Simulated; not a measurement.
Starting structure for Cl on the 1x1 (101) surface of anatase TiO2 (cut with top plane O), one in a 1x1 cell, started at the site 'top O #2'.

Host crystal: anatase TiO2, with a band gap (PBE, scalar-relativistic without spin-orbit coupling).

```yaml
crystal:
  lattice:
    - [3.79876, 0.00000, 0.00000]
    - [1.89938, 5.20899, 0.00000]
    - [0.00000, 0.00000, 28.50000]
  atoms:
    - { symbol: O, position: [0.28178, 0.43645, 0.33526] }
    - { symbol: Ti, position: [0.12857, 0.74287, 0.36727] }
    - { symbol: O, position: [0.57796, 0.84409, 0.35911] }
    - { symbol: O, position: [0.93655, 0.12690, 0.38395] }
    - { symbol: Ti, position: [0.39781, 0.20438, 0.38398] }
    - { symbol: O, position: [0.22206, 0.55589, 0.41952] }
    - { symbol: O, position: [0.43855, 0.12291, 0.45736] }
    - { symbol: Ti, position: [0.27042, 0.45918, 0.48977] }
    - { symbol: O, position: [0.73016, 0.53967, 0.49123] }
    - { symbol: O, position: [0.08491, 0.83018, 0.50877] }
    - { symbol: Ti, position: [0.54466, 0.91067, 0.51023] }
    - { symbol: O, position: [0.37653, 0.24694, 0.54264] }
    - { symbol: O, position: [0.59302, 0.81396, 0.58048] }
    - { symbol: Ti, position: [0.41727, 0.16547, 0.61602] }
    - { symbol: O, position: [0.87852, 0.24295, 0.61605] }
    - { symbol: O, position: [0.23712, 0.52576, 0.64089] }
    - { symbol: Ti, position: [0.68651, 0.62698, 0.63273] }
    - { symbol: O, position: [0.53330, 0.93341, 0.66474] }
    - { symbol: Cl, position: [0.23712, 0.52576, 0.70124] }
```

The numbers are results of PBE (plane waves to 420 eV, PAW), not measurements.

Set-up: 19 atoms, 9.4 Å thick at the start under the adsorbate (thin: gaps and levels are the slab's own); mesh 6x4x1; 0.01 eV smearing; dipole correction on; 7 atoms held, the rest relaxed; no symmetry held; spin-polarised, no spin-orbit, no U, no dispersion correction. Held atoms (counted from 1): 1, 2, 3, 4, 5, 6, 7.

Which atoms move most when this structure relaxes, how far, and what energy is gained?

the energy falls by 2.06 eV. The run ends with a moment of 1.0 μB a cell. At the end it is bonded to Ti. In PBE it is, or lies within 0.03 eV of, the lowest of the starts that converged. Moves over a fifth of the largest (Å, atoms counted from 1):

| atom | Δx | Δy | Δz |
|---|---|---|---|
| Cl19 | 1.14 | -0.20 | 0.49 |

Path of the relaxation:

| step | E − E_final (eV) | largest force component (eV/Å) |
|---|---|---|
| 1 | 2.062 | 6.659 |
| 3 | 0.521 | 2.185 |
| 6 | 0.213 | 0.227 |
| 8 | 0.170 | 0.196 |
| 9 | 0.126 | 0.202 |
| 11 | 0.039 | 0.200 |
| 14 | 0.002 | 0.033 |
| 17 | 0.000 | 0.008 |
